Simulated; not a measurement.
A run: PtS2 with a change (uniaxial strain ε_zz = −0.20 %); PBEsol-D3(BJ), no spin-orbit coupling.

Input:

Input:
```yaml
crystal:
  lattice:
    - [3.5595448911, 0, 0]
    - [-1.7797724455, 3.0826563016, 0]
    - [0, 0, 4.3735124673]
  atoms:
    - { symbol: Pt, position: [0, 0, 0] }
    - { symbol: S, position: [0.6666666667, 0.3333333333, 0.271362711] }
    - { symbol: S, position: [0.3333333333, 0.6666666667, 0.728637289] }
basis: { ecutwfc: 420, ecutrho_ratio: 4, xc_grid: 2, fft_grid_basis: typed }
kpoints: { mp_grid: { grid: [19, 19, 13] } }
hamiltonian:
  xc: pbesol
  dispersion: d3bj
  pseudopotentials: { kind: paw }
scf: { occupations: { method: fermi_dirac, width: 0.1 }, convergence: { dr2_threshold: 0.0000000003 } }
relax: { f_tol: 0.005, max_steps: 50 }
output: { forces: true, stress: true }
checkpoint: { write: state.ck, write_every: 1000 }
```

Output (explanatory and most iteration lines left out):

```
Relaxation: its limit of steps is 50 (relax.max_steps)
Pseudopotential: Pt, paw, valence charge 18
Pseudopotential: S, paw, valence charge 6
Crystal: 3 atoms, lattice volume = 47.990 Å³
Basis set: ecut = 420 eV, 921 PW (Γ), exchange–correlation on 48×48×60 points (8 copies of the dense FFT grid, shifted against one another)
Bands: 19, of which v1, the nominal top of the filled ones, is band 15 counted from 1 (14 counted from 0)
Symmetry: 12 space group operations
Space group: P-3m1 (ITA 164), of the structure as read, at distance tolerance 3.6e-5 Å
k-points: 460 of 4693
Functional: x = pbesol(κ = 0.804, μ = 0.12345679012345678), c = pbesol(β = 0.046)
SCF iter   1: F=—  HF=-14156.088504 eV  |F-HF|=—  |Δ(HF+E_count)|=         —  Δρ=5.01e-3  dr2=1.29e-2  ethr=1.77e-3  ⟨swp⟩=5.0  Hψ=42271  notcnv=0
SCF iter   2: F=—  HF=-14156.086724 eV  |F-HF|=—  |Δ(HF+E_count)|=   1.78e-3  Δρ=2.93e-3  dr2=4.45e-3  ethr=4.29e-5  ⟨swp⟩=1.6  Hψ=13531  notcnv=0
SCF 1 converged in 9 iterations: F = -14156.085681 eV  dr2 = 2.85e-11
relax step   1: F+E_penalty+E_count = -14156.08568108 eV  Δ(F+E_penalty+E_count) = +0.000e0 eV  max|allowed force component| = 2.438e-2 eV/Å  Δτ_max = 0.0000 Å  (9 SCF iters, accepted)
Crystal: 3 atoms, lattice volume = 47.990 Å³
SCF iter   1: F=—  HF=-14156.085705 eV  |F-HF|=—  |Δ(HF+E_count)|=         —  Δρ=2.08e-4  dr2=2.22e-5  ethr=7.18e-8  ⟨swp⟩=2.0  Hψ=31805  notcnv=0
SCF iter   2: F=—  HF=-14156.085724 eV  |F-HF|=—  |Δ(HF+E_count)|=   1.93e-5  Δρ=9.42e-5  dr2=2.75e-6  ethr=7.18e-8  ⟨swp⟩=2.2  Hψ=11871  notcnv=0
SCF 2 converged in 6 iterations: F = -14156.085722 eV  dr2 = 1.04e-10
relax step   2: F+E_penalty+E_count = -14156.08572200 eV  Δ(F+E_penalty+E_count) = -4.092e-5 eV  max|allowed force component| = 2.292e-3 eV/Å  Δτ_max = 0.0019 Å  (6 SCF iters, accepted)
SCF converged after 6 iterations
Free energy (F): -14156.085722 eV
Internal energy: -14156.074512 eV  (E = F + TS)
E sigma→0 (E₀):  -14156.080117 eV
Entropy (-TS):   -0.011210 eV (-3.737 meV/atom)
Fermi energy:    13.714805 eV
  E_disp       = -1.246782  (pairwise vdW)
--- Forces (eV/Å), atoms counted from 1 ---
  atom   1  Pt     0.00000000    -0.00000000     0.00000000
  atom   2  S     -0.00000000     0.00000000    -0.00229244
  atom   3  S      0.00000000    -0.00000000     0.00229244
--- Stress (GPa, compression-positive) ---
        0.084684       0.000000      -0.000000
        0.000000       0.084684       0.000000
       -0.000000       0.000000       0.156882
  P = ⅓ Tr σ = 0.1088 GPa (1.088 kbar)
--- Relaxed structure (2 steps of the walk, 2 accepted, 0 SCFs on fresh bases) ---
  atoms:
    - { symbol: Pt, position: [5.291462599070768e-36, 6.074085811662213e-36, 1.6526795195576362e-20] }
    - { symbol: S, position: [0.6666666666666666, 0.3333333333333333, 0.2717863445004071] }
    - { symbol: S, position: [0.3333333333333333, 0.6666666666666666, 0.7282136554995928] }
```

Stability against distortions was not tested. The final runs are not spin-polarised. The cell was made from PtS2 in the CdI2 type structure (space group P-3m1, No. 164; layered) by this change: uniaxial strain ε_zz = −0.20 %. The unstrained cell was relaxed at this level, which pulls the layers much too close together: c is only about 4.38 Å, clearly shorter than in real PtS2, and the bands overlap, so that the cell is metallic here, while real bulk PtS2 is a semiconductor.
